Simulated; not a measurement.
Defect migration in alpha quartz: interstitial O, charge state -2. The step: several atoms move together, O the farthest; the atom moves 1.08 Å along (0.17, -0.06, 0.06) of the unit cell; the moving atom starts with neighbours Si at 1.70, Si at 1.76 Å and ends with Si at 1.70, Si at 1.75 Å. DFT values are from the program (plane-wave PAW, 420 eV unless said) in a cell of 72 host sites, spin-restricted, static, with no finite-size correction. The charge state is imposed; whether it is stable for some Fermi level was not computed. Sites that were not tried may lie lower. For the PBE band: the saddle point's order was not checked.

```json
[
 {"Level": "PBE, the Γ point alone, band relaxed", "Forward barrier (eV)": "0.05", "Cost of the band or of the saddle's single point": "very roughly 23 core-minutes"},
 {"Level": "PBE, a 2×2×2 k-point mesh shifted by half a step along c, same geometries", "Forward barrier (eV)": "0.06", "Cost of the band or of the saddle's single point": "about 2.7 core-minutes (a rough figure)"},
 {"Level": "r2SCAN at 500 eV, the Γ point alone, same geometries", "Forward barrier (eV)": "…", "Cost of the band or of the saddle's single point": "very roughly 80 core-seconds"},
 {"Level": "HSE06, Γ point alone, same geometries", "Forward barrier (eV)": "0.04", "Cost of the band or of the saddle's single point": "roughly 5 core-minutes"}
]
```

Q: What belongs in the gaps?

A: 
- r2SCAN at 500 eV, the Γ point alone, same geometries, Forward barrier (eV): 0.03

The program is a first-principles code.
